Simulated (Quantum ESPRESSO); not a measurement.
# Worked example: self-consistent single point of Cu₂SnHgS₄ (I-42m, 8 atoms in the cell) in Quantum ESPRESSO

Method of the run: LDA (PZ), GBRV 1.5 ultrasoft (LDA) pseudopotentials (plane waves; Quantum ESPRESSO).

The input file:

```fortran
&CONTROL
  calculation = 'scf'
  prefix = 'pwscf'
  outdir = './out'
  pseudo_dir = './'
  tprnfor = .true.
  tstress = .true.
/
&SYSTEM
  ibrav = 0
  nat = 8
  ntyp = 4
  ecutwfc = 50
  ecutrho = 400
  occupations = 'smearing'
  smearing = 'marzari-vanderbilt'
  degauss = 0.019992
/
&ELECTRONS
  conv_thr = 1e-10
  mixing_beta = 0.3
/
ATOMIC_SPECIES
Cu    63.5460  cu_lda_v1.2.uspp.F.UPF
Sn   118.7100  sn_lda_v1.4.uspp.F.UPF
Hg   200.5920  hg_lda_v1.uspp.F.UPF
S     32.0600  s_lda_v1.4.uspp.F.UPF
ATOMIC_POSITIONS {crystal}
Cu    0.250000000    0.750000000    0.500000000
Cu    0.750000000    0.250000000    0.500000000
Sn    0.500000000    0.500000000    0.000000000
Hg    0.000000000    0.000000000    0.000000000
S     0.882090000    0.400790000    0.000000000
S     0.599210000    0.599210000    0.481300000
S     0.400790000    0.882090000    0.000000000
S     0.117910000    0.117910000    0.518700000
K_POINTS {automatic}
4 4 4  0 0 0
CELL_PARAMETERS {angstrom}
  -2.809065000     2.809065000     5.540105000
   2.809065000    -2.809065000     5.540105000
   2.809065000     2.809065000    -5.540105000
```

The program printed (abridged):

```
     Message from routine setup:
     using ibrav=0 with symmetry is DISCOURAGED, use correct ibrav instead
     G-vector sticks info
     --------------------
     sticks:   dense  smooth     PW     G-vecs:    dense   smooth      PW
     Sum        4993    2487    793               159279    56259   10031

     bravais-lattice index     =            0
     lattice parameter (alat)  =      12.8827  a.u.
     unit-cell volume          =    1180.0439 (a.u.)^3
     number of atoms/cell      =            8
     number of atomic types    =            4
     number of electrons       =        88.00
     number of Kohn-Sham states=           53
     kinetic-energy cutoff     =      50.0000  Ry
     charge density cutoff     =     400.0000  Ry
     scf convergence threshold =      1.0E-10
     mixing beta               =       0.3000
     number of iterations used =            8  plain     mixing
     Exchange-correlation=  SLA  PZ   NOGX NOGC
                           (   1   1   0   0   0   0   0)

     crystal axes: (cart. coord. in units of alat)
               a(1) = (  -0.412054   0.412054   0.812664 )
               a(2) = (   0.412054  -0.412054   0.812664 )
               a(3) = (   0.412054   0.412054  -0.812664 )

     reciprocal axes: (cart. coord. in units 2 pi/alat)
               b(1) = (  0.000000  1.213432  0.615261 )
               b(2) = (  1.213432  0.000000  0.615261 )
               b(3) = (  1.213432  1.213432  0.000000 )

     ./cu_lda_v1.2.uspp.F.UPF
     Pseudo is Ultrasoft + core correction, Zval = 19.0
     Using radial grid of  867 points,  6 beta functions with:
     Q(r) pseudized with  8 coefficients,  rinner =    1.150   1.150   1.150
                                                       1.150   1.150

     ./sn_lda_v1.4.uspp.F.UPF
     Pseudo is Ultrasoft + core correction, Zval = 14.0
     Using radial grid of  891 points,  6 beta functions with:
     Q(r) pseudized with  8 coefficients,  rinner =    1.350   1.350   1.350
                                                       1.350   1.350

     ./hg_lda_v1.uspp.F.UPF
     Pseudo is Ultrasoft + core correction, Zval = 12.0
     Using radial grid of  985 points,  6 beta functions with:
     Q(r) pseudized with  8 coefficients,  rinner =    2.000   2.000   2.000
                                                       2.000   2.000

     ./s_lda_v1.4.uspp.F.UPF
     Pseudo is Ultrasoft + core correction, Zval =  6.0
     Using radial grid of  907 points,  6 beta functions with:
     Q(r) pseudized with  8 coefficients,  rinner =    1.300   1.300   1.300
                                                       1.300   1.300

     atomic species   valence    mass     pseudopotential
     Cu               19.00    63.54600     Cu( 1.00)
     Sn               14.00   118.71000     Sn( 1.00)
     Hg               12.00   200.59200     Hg( 1.00)
     S                 6.00    32.06000     S ( 1.00)

      8 Sym. Ops. (no inversion) found

   Cartesian axes

     site n.     atom                  positions (alat units)
         1        Cu     tau(   1) = (   0.4120545   0.0000000   0.4063318  )
         2        Cu     tau(   2) = (   0.0000000   0.4120545   0.4063318  )
         3        Sn     tau(   3) = (   0.0000000   0.0000000   0.8126637  )
         4        Hg     tau(   4) = (   0.0000000   0.0000000   0.0000000  )
         5        S      tau(   5) = (  -0.1983218   0.1983218   1.0425500  )
         6        S      tau(   6) = (   0.1983218   0.1983218   0.5827774  )
         7        S      tau(   7) = (   0.1983218  -0.1983218   1.0425500  )
         8        S      tau(   8) = (   0.2137327   0.2137327  -0.2298863  )

     number of k points=    13  Marzari-Vanderbilt smearing, width (Ry)=  0.0200
                       cart. coord. in units 2pi/alat
        k(    1) = (   0.0000000   0.0000000   0.0000000), wk =   0.0312500
        k(    2) = (   0.3033579   0.3033579   0.0000000), wk =   0.1250000
        k(    3) = (  -0.6067159  -0.6067159   0.0000000), wk =   0.0625000
   [... 10 lines left out ...]

     Dense  grid:   159279 G-vectors     FFT dimensions: (  90,  90,  90)

     Smooth grid:    56259 G-vectors     FFT dimensions: (  60,  60,  60)

     Initial potential from superposition of free atoms

     starting charge      84.9998, renormalised to      88.0000

     Self-consistent Calculation

     iteration #  1     ecut=    50.00 Ry     beta= 0.30
     Davidson diagonalization with overlap
     ethr =  1.00E-02,  avg # of iterations =  4.4

     total energy              =   -1169.67968448 Ry
     estimated scf accuracy    <       2.19145836 Ry

     iteration #  2     ecut=    50.00 Ry     beta= 0.30
     Davidson diagonalization with overlap
     ethr =  2.49E-03,  avg # of iterations =  2.0
     Minimization algorithm failed to find Fermi energy: reverting to bisection
     Possible cause: smearing is larger than the electronic band-gap.

     total energy              =   -1170.00479972 Ry
     estimated scf accuracy    <       0.17290210 Ry

     iteration #  3     ecut=    50.00 Ry     beta= 0.30
     Davidson diagonalization with overlap
     ethr =  1.96E-04,  avg # of iterations =  7.8
     Minimization algorithm failed to find Fermi energy: reverting to bisection
     Possible cause: smearing is larger than the electronic band-gap.

     total energy              =   -1170.03575819 Ry
     estimated scf accuracy    <       0.03930428 Ry

   [... 13 blocks of this kind left out ...]

     iteration # 17     ecut=    50.00 Ry     beta= 0.30
     Davidson diagonalization with overlap
     ethr =  2.44E-12,  avg # of iterations =  2.0

     total energy              =   -1170.04319045 Ry
     estimated scf accuracy    <          2.3E-10 Ry

     iteration # 18     ecut=    50.00 Ry     beta= 0.30
     Davidson diagonalization with overlap
     ethr =  2.64E-13,  avg # of iterations =  5.1

     End of self-consistent calculation

          k = 0.0000 0.0000 0.0000 (  7027 PWs)   bands (ev):

  -103.5096-103.5096 -61.3960 -61.3960 -61.3959 -61.3959 -61.3142 -61.3142
   -14.6570 -14.6570 -14.6501 -14.5891 -14.5776  -6.8111  -5.4629  -5.4586
    -5.4586  -0.6965   0.4196   0.4786   0.4786   0.5729   0.8542   1.6645
     2.2813   2.2850   3.0023   3.0023   3.5529   3.6572   3.6572   3.9451
     4.7696   4.7696   5.3262   5.3352   5.4264   5.4264   5.4460   5.8017
     5.8724   6.9344   7.3673   7.3673   7.3853   9.5705   9.6806  10.6951
    10.8761  10.8761  12.3217  12.3320  12.3320

          k = 0.3034 0.3034 0.0000 (  7049 PWs)   bands (ev):

  -103.5096-103.5096 -61.3960 -61.3959 -61.3959 -61.3959 -61.3142 -61.3142
   -14.6570 -14.6570 -14.6505 -14.5891 -14.5776  -6.5477  -5.6587  -5.5805
    -5.4893  -0.5813   0.3468   0.4633   0.4828   0.6183   0.6767   1.5549
     1.9077   2.8261   2.9487   3.3253   3.3516   3.5473   3.7772   4.0184
     4.4393   4.5917   5.3584   5.3893   5.5414   5.6260   5.9187   5.9567
     6.0564   6.4930   6.6470   7.1953   8.3096   9.0937  10.3682  10.6244
    10.9050  11.4530  12.4324  12.5915  12.8138

   [... 11 blocks of this kind left out ...]

     the Fermi energy is     7.3019 ev

!    total energy              =   -1170.04319045 Ry
     estimated scf accuracy    <          2.1E-11 Ry
     smearing contrib. (-TS)   =       0.00571566 Ry
     internal energy E=F+TS    =   -1170.04890611 Ry

     The total energy is F=E-TS. E is the sum of the following terms:
     one-electron contribution =    -908.97013593 Ry
     hartree contribution      =     497.79890037 Ry
     xc contribution           =    -191.12242670 Ry
     ewald contribution        =    -567.75524385 Ry

     convergence has been achieved in  18 iterations

     Forces acting on atoms (cartesian axes, Ry/au):

     atom    1 type  1   force =    -0.00000000    0.00000000   -0.00000000
     atom    2 type  1   force =     0.00000000    0.00000000    0.00000000
     atom    3 type  2   force =    -0.00000000   -0.00000000    0.00000000
     atom    4 type  3   force =     0.00000000    0.00000000    0.00000000
     atom    5 type  4   force =    -0.00265983    0.00265983    0.00531424
     atom    6 type  4   force =     0.00265983    0.00265983   -0.00531424
     atom    7 type  4   force =     0.00265983   -0.00265983    0.00531424
     atom    8 type  4   force =    -0.00265983   -0.00265983   -0.00531424

     Total force =     0.013022     Total SCF correction =     0.000000

          total   stress  (Ry/bohr**3)                   (kbar)     P=      -58.21
  -0.00039859  -0.00000000   0.00000000          -58.63       -0.00        0.00
  -0.00000000  -0.00039859  -0.00000000           -0.00      -58.63       -0.00
   0.00000000  -0.00000000  -0.00038986            0.00       -0.00      -57.35

   JOB DONE.
```

The run converged in 18 iterations.

The starting cell comes from a database of computed structures (which also holds hypothetical and non-ambient phases and stackings), without a prior relaxation at this level. Spin polarisation is off. With a pressure of about -6 GPa the cell is away from its equilibrium volume at this level. The run gives no clean gap (levels at the Fermi energy touch, overlap or are partly filled at this smearing), which alone does not show that the compound is a metal.

Cost on one core of a shared machine: roughly 5 min.
